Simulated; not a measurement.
Consider the energy of configuration A over configuration B. The value is E(A) − E(B).

Cell A: a sheet of composition Nb2C built on NbC (rock salt, Fm-3m) (111), with 2 atoms on that crystal's sites, 3 atoms, hexagonal cell of 3.17 Å (8.7 Å²), symmetry P-6m2, 2.6 Å thick under 16 Å of vacuum, in-plane vectors held at the crystal's; planes from bottom to top: Nb | C | Nb; spin state with PBE: run without spin, k-point mesh 11×11×1.
```xyz
3
Lattice="3.1715 0.0000 0.0000 -1.5858 2.7466 0.0000 0.0000 0.0000 18.5895" Properties=species:S:1:pos:R:3 pbc="T T T"
Nb     0.0000     1.8311    10.6149
C      0.0000     0.0000     9.2948
Nb     0.0000     1.8311     7.9746
```

Cell B: a sheet of composition Nb2C laid out as a (111) plane of NbC (rock salt, Fm-3m), 3 atoms, hexagonal cell of 3.17 Å (8.7 Å²), symmetry P-3m1, 2.3 Å thick under 16 Å of vacuum, in-plane vectors held at the crystal's; planes from bottom to top: Nb | C | Nb; all atoms within 0.5 Å of the crystal's sites, so no reconstruction; a model cell; spin state with PBE: run without spin, k-point mesh 11×11×1.
```
CELL_PARAMETERS angstrom
      3.17153     0.00000     0.00000
     -1.58576     2.74662     0.00000
      0.00000     0.00000    18.58954
ATOMIC_POSITIONS crystal
  Nb 0.33333 0.66667 0.56273
  C  0.00000 0.00000 0.50000
  Nb 0.66667 0.33333 0.43727
```

All numbers come from an electronic-structure code, plane waves with PAW, the program's default PAW set, cutoff 420 eV. The structures are at rest with PBE, within the held lattices. Neutral cells; Fermi-Dirac smearing of at most 0.05 eV in the solids, energies taken to zero width. A dispersion term (D3(BJ), or D4 for r2SCAN) was computed beside these levels and is taken off wherever the name lacks it. No zero-point or thermal terms. Cell A has symmetry P-6m2 and got no random move, so less symmetric positions, which may lie lower, weren't tried. Cell B has symmetry P-3m1 and got no random move, so less symmetric positions, which may lie lower, weren't tried.

Question: What value does PBE give?

Answer: 1.26 eV for A less B, so B lies lower.
